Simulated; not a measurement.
## Effect of 1 layer on AgI

Consider AgI in the wurtzite structure (space group P6_3mc, No. 186; a = 4.651 Å, c = 7.597 Å). Axes: x lies along a and z along c of the hexagonal cell.

Now apply this change: a free-standing slab of 1 layer (4 atoms, 4 a layer) is cut normal to the y axis, with 15 Å of vacuum and the in-plane cell held at bulk.

All numbers come from r2SCAN, without spin-orbit coupling. Settings: 7×5×1 k-points, 0.05 eV Fermi–Dirac smearing, for the changed cell.

| quantity | base | changed | shift |
|---|---|---|---|
| layer's space group (with vacuum) | – | Pmn2_1 (No. 31) | – |
| shortest interatomic distance | 284.8 pm | 275.4 pm | -9.4 pm |
| band gap | 1.86 eV | 2.49 eV | +0.624 eV |
| gap character | – | direct at Γ | – |
| valence-band top at Γ (three highest levels, from the VBM) | 0.00, 0.00, -0.06 eV | 0.00, -0.57, -1.38 eV | – |
| thickness between the outermost nuclei | – | 1.95 Å | – |

Final structure:

```xyz
4
Lattice="4.6506 0.0000 0.0000 0.0000 7.5968 0.0000 0.0000 0.0000 16.3425" Properties=species:S:1:pos:R:3 pbc="T T T"
Ag     2.3253     7.7796     8.3881
I      2.3253     2.6644     7.1948
Ag     4.6506     3.9812     7.9544
I      4.6506     6.4628     9.1477
```

Cost of the whole job for the changed cell (relaxation, final SCF and bands): very roughly 6 core-minutes.

Spin-orbit coupling, missing from the scalar runs, can matter with I. Whether these cells are dynamically stable was not tested. Labels are those of the standard path for the cell's own space group.
